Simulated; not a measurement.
Start of a relaxation of (GaN)6/(InN)6 zinc blende (001) superlattice on GaN +2.0% (GaN and InN held in this type, which need not be the stable form):

```
CELL_PARAMETERS angstrom
      3.28066     0.00000     0.00000
      0.00000     3.28066     0.00000
      0.00000     0.00000    29.45827
ATOMIC_POSITIONS crystal
  Ga 0.00000 0.00000 0.00000
  N  0.50000 0.00000 0.03806
  Ga 0.50000 0.50000 0.07612
  N  0.00000 0.50000 0.11418
  Ga 0.00000 0.00000 0.15224
  N  0.50000 0.00000 0.19031
  Ga 0.50000 0.50000 0.22837
  N  0.00000 0.50000 0.26643
  Ga 0.00000 0.00000 0.30449
  N  0.50000 0.00000 0.34255
  Ga 0.50000 0.50000 0.38061
  N  0.00000 0.50000 0.41867
  In 0.00000 0.00000 0.46394
  N  0.50000 0.00000 0.50922
  In 0.50000 0.50000 0.55449
  N  0.00000 0.50000 0.59976
  In 0.00000 0.00000 0.64503
  N  0.50000 0.00000 0.69031
  In 0.50000 0.50000 0.73558
  N  0.00000 0.50000 0.78085
  In 0.00000 0.00000 0.82612
  N  0.50000 0.00000 0.87139
  In 0.50000 0.50000 0.91667
  N  0.00000 0.50000 0.96194
```

Method: PBE (plane waves to 420 eV, PAW). Spin–orbit coupling is left out. Its k-point mesh 9×9×1, Fermi–Dirac width 0.01 eV.

Held fixed: cell quantities a, b, angles; free forces relaxed under 0.02 eV/Å.

### Question
What does it relax into, and how much energy is released?

### Answer
The energy falls by 0.194 eV, and the end has space group P-4m2, which the start had and the run cannot lower.

```
CELL_PARAMETERS angstrom
      3.28066     0.00000     0.00000
      0.00000     3.28066     0.00000
      0.00000     0.00000    29.91730
ATOMIC_POSITIONS crystal
  Ga 0.00000 0.00000 0.00421
  N  0.50000 0.00000 0.04150
  Ga 0.50000 0.50000 0.07869
  N  0.00000 0.50000 0.11591
  Ga 0.00000 0.00000 0.15310
  N  0.50000 0.00000 0.19031
  Ga 0.50000 0.50000 0.22751
  N  0.00000 0.50000 0.26470
  Ga 0.00000 0.00000 0.30192
  N  0.50000 0.00000 0.33911
  Ga 0.50000 0.50000 0.37640
  N  0.00000 0.50000 0.41322
  In 0.00000 0.00000 0.45975
  N  0.50000 0.00000 0.50584
  In 0.50000 0.50000 0.55193
  N  0.00000 0.50000 0.59806
  In 0.00000 0.00000 0.64418
  N  0.50000 0.00000 0.69031
  In 0.50000 0.50000 0.73643
  N  0.00000 0.50000 0.78255
  In 0.00000 0.00000 0.82868
  N  0.50000 0.00000 0.87477
  In 0.50000 0.50000 0.92086
  N  0.00000 0.50000 0.96739
```
